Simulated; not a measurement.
Consider this model of liquid or glassy (it is in mid-quench) Si48N60. The frame is taken from the quench, at a set temperature of 1485 K (mean kinetic temperature of the ramp that ends there 1509 K), run with the CHGNet potential and a short-range wall. N atoms were pushed apart under 1.9 Å during the dynamics, to hinder bonds among them. The volume is set by the preparation, not predicted. It is a model cell: composition and starting density were chosen by hand, and all elements were melted together. Formal charges leave 12 electrons over. Levels lie close to the Fermi energy in this frame, and no moments were tried. The stretch lasted under a few ps.

```yaml
crystal:
  lattice:
    - [10.91452, 0.00000, 0.00000]
    - [0.00000, 10.91452, 0.00000]
    - [0.00000, 0.00000, 10.91452]
  atoms:
    - { symbol: Si, position: [0.45489, 0.83145, 0.68281] }
    - { symbol: Si, position: [0.77947, 0.66189, 0.54914] }
    - { symbol: Si, position: [0.40501, 0.28382, 0.02356] }
    - { symbol: Si, position: [0.43873, 0.28491, 0.56665] }
    - { symbol: Si, position: [0.71652, 0.13128, 0.30370] }
    - { symbol: Si, position: [0.12616, 0.15247, 0.44520] }
    - { symbol: Si, position: [0.28587, 0.14223, 0.78546] }
    - { symbol: Si, position: [0.90543, 0.84576, 0.72134] }
    - { symbol: Si, position: [0.75343, 0.19662, 0.80935] }
    - { symbol: Si, position: [0.86763, 0.59979, 0.11173] }
    - { symbol: Si, position: [0.93953, 0.44035, 0.48882] }
    - { symbol: Si, position: [0.50903, 0.38689, 0.20044] }
    - { symbol: Si, position: [0.09250, 0.72398, 0.22083] }
    - { symbol: Si, position: [0.38548, 0.00623, 0.46579] }
    - { symbol: Si, position: [0.07068, 0.48149, 0.69821] }
    - { symbol: Si, position: [0.83560, 0.97513, 0.46598] }
    - { symbol: Si, position: [0.71940, 0.69443, 0.02873] }
    - { symbol: Si, position: [0.89399, 0.19913, 0.58493] }
    - { symbol: Si, position: [0.95230, 0.12712, 0.13944] }
    - { symbol: Si, position: [0.49797, 0.97052, 0.19677] }
    - { symbol: Si, position: [0.46334, 0.81762, 0.39126] }
    - { symbol: Si, position: [0.32843, 0.59554, 0.28954] }
    - { symbol: Si, position: [0.08511, 0.45242, 0.24610] }
    - { symbol: Si, position: [0.02976, 0.71954, 0.53831] }
    - { symbol: Si, position: [0.68562, 0.40338, 0.48994] }
    - { symbol: Si, position: [0.31980, 0.80054, 0.06037] }
    - { symbol: Si, position: [0.48411, 0.57211, 0.51781] }
    - { symbol: Si, position: [0.51407, 0.81829, 0.94818] }
    - { symbol: Si, position: [0.89224, 0.65593, 0.81405] }
    - { symbol: Si, position: [0.21365, 0.25549, 0.19543] }
    - { symbol: Si, position: [0.61453, 0.15658, 0.58099] }
    - { symbol: Si, position: [0.26090, 0.70128, 0.62302] }
    - { symbol: Si, position: [0.60478, 0.14489, 0.03368] }
    - { symbol: Si, position: [0.47769, 0.56912, 0.01806] }
    - { symbol: Si, position: [0.49368, 0.07787, 0.82237] }
    - { symbol: Si, position: [0.08652, 0.97187, 0.06618] }
    - { symbol: Si, position: [0.98510, 0.10604, 0.83203] }
    - { symbol: Si, position: [0.90745, 0.34801, 0.84406] }
    - { symbol: Si, position: [0.32586, 0.40475, 0.84497] }
    - { symbol: Si, position: [0.98328, 0.90821, 0.32675] }
    - { symbol: Si, position: [0.14767, 0.78553, 0.82704] }
    - { symbol: Si, position: [0.69634, 0.42954, 0.00437] }
    - { symbol: Si, position: [0.12729, 0.34302, 0.95344] }
    - { symbol: Si, position: [0.80787, 0.38414, 0.26083] }
    - { symbol: Si, position: [0.80645, 0.96323, 0.94578] }
    - { symbol: Si, position: [0.72392, 0.82477, 0.30855] }
    - { symbol: Si, position: [0.15479, 0.94119, 0.62701] }
    - { symbol: Si, position: [0.20928, 0.38740, 0.46317] }
    - { symbol: N, position: [0.68266, 0.84499, 0.98355] }
    - { symbol: N, position: [0.99794, 0.76386, 0.82464] }
    - { symbol: N, position: [0.63367, 0.56818, 0.98024] }
    - { symbol: N, position: [0.83284, 0.34704, 0.52312] }
    - { symbol: N, position: [0.75295, 0.34742, 0.87825] }
    - { symbol: N, position: [0.57037, 0.85772, 0.28204] }
    - { symbol: N, position: [0.92260, 0.59942, 0.51402] }
    - { symbol: N, position: [0.01851, 0.60021, 0.17860] }
    - { symbol: N, position: [0.78524, 0.71659, 0.18654] }
    - { symbol: N, position: [0.14929, 0.38770, 0.11305] }
    - { symbol: N, position: [0.40842, 0.70809, 0.97375] }
    - { symbol: N, position: [0.89314, 0.21995, 0.74084] }
    - { symbol: N, position: [0.98608, 0.24048, 0.94589] }
    - { symbol: N, position: [0.80502, 0.45289, 0.11338] }
    - { symbol: N, position: [0.45240, 0.91058, 0.05489] }
    - { symbol: N, position: [0.08374, 0.40555, 0.56781] }
    - { symbol: N, position: [0.41516, 0.43003, 0.95962] }
    - { symbol: N, position: [0.94862, 0.40753, 0.33450] }
    - { symbol: N, position: [0.60177, 0.31018, 0.58621] }
    - { symbol: N, position: [0.64446, 0.39075, 0.32848] }
    - { symbol: N, position: [0.27850, 0.84157, 0.72382] }
    - { symbol: N, position: [0.84964, 0.21885, 0.22669] }
    - { symbol: N, position: [0.37323, 0.95040, 0.31749] }
    - { symbol: N, position: [0.58848, 0.32058, 0.07978] }
    - { symbol: N, position: [0.34832, 0.38788, 0.52126] }
    - { symbol: N, position: [0.94464, 0.01722, 0.01659] }
    - { symbol: N, position: [0.48639, 0.14866, 0.49067] }
    - { symbol: N, position: [0.65728, 0.56216, 0.53111] }
    - { symbol: N, position: [0.00752, 0.87626, 0.60679] }
    - { symbol: N, position: [0.76840, 0.11080, 0.52655] }
    - { symbol: N, position: [0.23705, 0.02598, 0.51448] }
    - { symbol: N, position: [0.36625, 0.26125, 0.70413] }
    - { symbol: N, position: [0.12958, 0.09290, 0.75361] }
    - { symbol: N, position: [0.99430, 0.11278, 0.49843] }
    - { symbol: N, position: [0.05321, 0.76613, 0.38971] }
    - { symbol: N, position: [0.10381, 0.64019, 0.66467] }
    - { symbol: N, position: [0.38856, 0.29383, 0.18127] }
    - { symbol: N, position: [0.52034, 0.90619, 0.81256] }
    - { symbol: N, position: [0.21465, 0.50110, 0.33963] }
    - { symbol: N, position: [0.41918, 0.66630, 0.40087] }
    - { symbol: N, position: [0.26443, 0.25025, 0.91900] }
    - { symbol: N, position: [0.43289, 0.67602, 0.64947] }
    - { symbol: N, position: [0.46075, 0.54666, 0.18986] }
    - { symbol: N, position: [0.48664, 0.18098, 0.94272] }
    - { symbol: N, position: [0.21064, 0.89010, 0.97350] }
    - { symbol: N, position: [0.76476, 0.81586, 0.45971] }
    - { symbol: N, position: [0.81256, 0.95970, 0.30687] }
    - { symbol: N, position: [0.48776, 0.89968, 0.53764] }
    - { symbol: N, position: [0.84465, 0.62898, 0.95170] }
    - { symbol: N, position: [0.04083, 0.87589, 0.19217] }
    - { symbol: N, position: [0.61874, 0.14908, 0.73505] }
    - { symbol: N, position: [0.85879, 0.98028, 0.79991] }
    - { symbol: N, position: [0.19855, 0.25978, 0.35648] }
    - { symbol: N, position: [0.26446, 0.72485, 0.20137] }
    - { symbol: N, position: [0.72702, 0.10339, 0.95323] }
    - { symbol: N, position: [0.58800, 0.10512, 0.19261] }
    - { symbol: N, position: [0.12319, 0.10786, 0.15604] }
    - { symbol: N, position: [0.15547, 0.41957, 0.82611] }
    - { symbol: N, position: [0.82888, 0.72005, 0.68407] }
    - { symbol: N, position: [0.94914, 0.50043, 0.78389] }
```

Calculation: PBE, scalar-relativistic without spin-orbit coupling (plane waves to 420 eV, PAW). Sampling: the zone centre alone; Fermi-Dirac width 0.1 eV; no spin polarisation. One k-point is coarse where levels lie close to the Fermi energy, as here: forces can move by some tenths of an eV/Å on a denser mesh.

Question: What static pressure (without the ions' kinetic part) does the frame have on this sampling and cutoff?

Answer: -25.7 kbar

Question: Which atoms bear the largest forces, and how large is the r.m.s. force component?

Answer: Si39 (7.23 eV/Å along [-0.42, -0.40, -0.82]), Si9 (7.22 eV/Å along [-0.90, -0.14, 0.40]), Si10 (6.12 eV/Å along [0.87, -0.19, 0.45]), Si28 (5.80 eV/Å along [0.64, 0.75, -0.18]), Si36 (5.63 eV/Å along [0.75, -0.60, 0.27]), N85 (5.50 eV/Å along [-0.88, -0.47, -0.08]), Si11 (5.48 eV/Å along [0.70, 0.69, -0.19]), Si33 (5.19 eV/Å along [0.09, 0.56, 0.82]). The r.m.s. component is 1.96 eV/Å.
